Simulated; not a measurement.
A calculation on cubic perovskite CsPbI3 (cubic high-temperature phase) returned lattice constant a 6.339 Å, bulk modulus 16.7 GPa, cohesive energy 2.62 eV/atom, formation enthalpy -1.168 eV/atom.

Problem. Which level of theory produced these numbers?
(A) LDA
(B) PBEsol
(C) r²SCAN
(D) PBE

Solution. C, r²SCAN

The others give: LDA 6.142 Å, 20.5 GPa, 3.01 eV/atom, -0.946 eV/atom; PBE 6.397 Å, 14.8 GPa, 2.54 eV/atom, -1.018 eV/atom; PBEsol 6.247 Å, 17.4 GPa, 2.74 eV/atom, -0.971 eV/atom.

Unless a cell is named, each level is at its own relaxed cell (LDA 46.34, PBE 52.36, PBEsol 48.77, r²SCAN 50.93 Å³/atom).

Caveats: an element that serves as reference has a cell well above its measured volume (PBE); the relaxation could not lower the start's symmetry, so the cell can be a saddle point above a distorted one (LDA, PBE, PBEsol, r²SCAN). The program's density-functional and Hartree–Fock values are scalar-relativistic unless marked +SOC, with PAW data made under PBE.
